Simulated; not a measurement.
Structures of equal composition on the (100) surface of rock-salt TaC: a layer of Ru, one atom over each C; a layer of Ru, one atom over each Ta. The slabs share one bottom face, and each structure is named by its start. These are constructed structures in small cells; real faces may alloy, dewet or reconstruct in larger ones, and not all known structures of the face are among them. Slabs of about 14 Å with all that they carry, Fermi-Dirac smearing of 0.1 eV. Bottom of the slabs: a bare face, its two planes held. Relaxed from the named starts with such symmetry as they have, on meshes of like density; energies extrapolated to zero smearing; no spin-orbit coupling, no U. Spin-polarised runs, if any, are marked in brackets, and their order is one that fits the cell; the others ran without spin.

Host crystal: rock-salt TaC, a metal or without a clear band gap (PBE).

These are PBE (plane waves to 420 eV, PAW) values and carry that method's errors.

**Question.** Put the candidates in order of energy per 1x1 cell, lowest first, for PBE.

**Answer.** a layer of Ru, one atom over each C (0.000 eV), a layer of Ru, one atom over each Ta (2.133 eV)
